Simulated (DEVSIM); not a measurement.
Device: Schottky contact on n-type InP, at 300 K.

```tsv
layer (left to right)	material	thickness (μm)	Nd (cm⁻³)	τn (s)	τp (s)
1	InP	0.480	1.4e15	1.9e-8	1.9e-8
```

Left contact: Schottky, work function 5.12 eV, emission velocity 3.2e6 cm/s. Right contact: ohmic. Voltage is applied to the left contact. Recombination: SRH at mid-gap, radiative, Auger. Mobility is μmin + (μ − μmin)/(1 + (N/Nref)^α).

This is a model device: material constants are rounded textbook-type values typed into the input, and sizes, dopings and lifetimes were drawn at random. Values at 300 K.

| parameter | InP |
|---|---|
| gap (eV) | 1.344 |
| affinity (eV) | 4.38 |
| permittivity | 12.5 |
| Nc (cm⁻³) | 5.7e17 |
| Nv (cm⁻³) | 1.1e19 |
| μn (cm²/Vs) | 5200 |
| μp (cm²/Vs) | 170 |
| μn,min | 400 |
| μp,min | 10 |
| Nref,n | 3e17 |
| Nref,p | 4.9e17 |
| αn | 0.47 |
| αp | 0.62 |
| B (cm³/s) | 1.2e-10 |
| Cn (cm⁶/s) | 9e-31 |
| Cp (cm⁶/s) | 9e-31 |

DEVSIM, 1D drift-diffusion, Boltzmann statistics, complete ionisation; no tunnelling, impact ionisation, image-force lowering or self-heating. Metal contacts follow the ideal Schottky-Mott rule: no Fermi-level pinning, no interface dipoles.

### Question
Tabulate band edges, carrier densities and field at zero bias.

### Answer
Energies count from the Fermi level of the right contact; mesh points crowd at the junctions.

```csv
x (μm),Ec (eV),Ev (eV),n (cm⁻³),p (cm⁻³),field (V/cm)
0.000,0.740,-0.604,210000,7.8e8,-17000
0.005387,0.731,-0.613,300000,5.5e8,-17000
0.01330,0.718,-0.626,500000,3.3e8,-17000
0.02136,0.704,-0.640,850000,2.0e8,-17000
0.03777,0.677,-0.667,2400000,6.9e7,-16000
0.05075,0.656,-0.688,5400000,3.1e7,-16000
0.06982,0.626,-0.718,1.7e7,9600000,-16000
0.09807,0.583,-0.761,9.2e7,1800000,-15000
0.1232,0.546,-0.798,3.8e8,430000,-15000
0.1601,0.494,-0.850,2.9e9,57000,-14000
0.1976,0.444,-0.900,2.0e10,8200,-13000
0.2678,0.357,-0.987,5.7e11,290,-12000
0.3078,0.313,-1.031,3.2e12,< 1e2,-11000
0.3471,0.272,-1.072,1.5e13,< 1e2,-10000
0.3832,0.237,-1.107,5.9e13,< 1e2,-9300
0.4039,0.218,-1.126,1.2e14,< 1e2,-8900
0.4242,0.201,-1.143,2.4e14,< 1e2,-8500
0.4380,0.189,-1.155,3.8e14,< 1e2,-8300
0.4555,0.175,-1.169,6.6e14,< 1e2,-8100
0.4641,0.168,-1.176,8.6e14,< 1e2,-8000
0.4725,0.161,-1.183,1.1e15,< 1e2,-7900
0.4800,0.155,-1.189,1.4e15,< 1e2,-7900
```
